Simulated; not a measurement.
The parent structure is TiSi2 (space group Cmcm, No. 63; a = 3.546 Å, b = 13.565 Å, c = 3.580 Å). Axes: x, y, z lie along a, b, c of the conventional cell.

Calculations: DFT with PBE, PAW potentials and a 420 eV plane-wave cutoff, spin-orbit coupling left out, earlier PAW set.

Strains are applied to the cell and any free atomic positions relax.

One change was made to it. Results:

```json
[
 {"quantity": "energy relative to the base (free energy F)", "base": "0 meV/atom", "after": "+1.0 meV/atom"},
 {"quantity": "pressure (mean of the normal stresses, compression positive)", "base": "0.0 GPa", "after": "1.4 GPa"}
]
```

Task: Which change produced these results?
(A) isotropic strain −1.48 %
(B) uniaxial strain ε_zz = −0.86 %
(C) isotropic strain −4.27 %
(D) strain tensor (xx, yy, zz, yz, xz, xy) = (+1.88, +0.63, −0.03, −0.43, +0.74, −0.03) %
(E) uniaxial strain ε_zz = +2.04 %

Result: B, uniaxial strain ε_zz = −0.86 %. For comparison, the energy relative to the base in the other runs: isotropic strain −1.48 % gives +12 meV/atom; uniaxial strain ε_zz = +2.04 % gives +5.4 meV/atom; strain tensor (xx, yy, zz, yz, xz, xy) = (+1.88, +0.63, −0.03, −0.43, +0.74, −0.03) % gives +6.5 meV/atom; isotropic strain −4.27 % gives +113 meV/atom.

Without a gap, meshes like the base's 14×14×13 leave anisotropic stresses uncertain by several tenths of a GPa, and small strain energies with them. Whether these cells are dynamically stable was not tested. The final runs are not spin-polarised.
